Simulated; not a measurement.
Consider an 8-atom supercell of YN in the rock salt structure (space group Fm-3m, No. 225; a = 4.896 Å) at its relaxed geometry.

Calculations: plane-wave PAW DFT at the r2SCAN level (unnamed code 500 eV), no spin-orbit coupling, earlier PAW set.

Now apply this change: a neutral Li interstitial (started 1.91 Å from the nearest host atom), atoms relaxed at fixed cell, starting from a slightly rattled geometry.

Task: Predict the new largest displacement of a host atom from its site in the perfect cell and final site of the added atom.

Result: The largest displacement of a host atom from its site in the perfect cell comes out as 0.15 Å; the final site of the added atom comes out as 4 N at 2.04 Å (tetrahedral).

Other magnetic orders, which the real material may have, were not ruled out. The cell is small, so the values are those of an ordered compound at a high defect concentration; dilute-limit values will differ. Starting moments died away, wholly or in part, for Li interstitial (started 1.91 Å from the nearest host atom); another magnetic solution may exist. The defect cell is spin-polarised and ends with 0.3 μB, a fractional moment that hangs on the mesh and smearing.
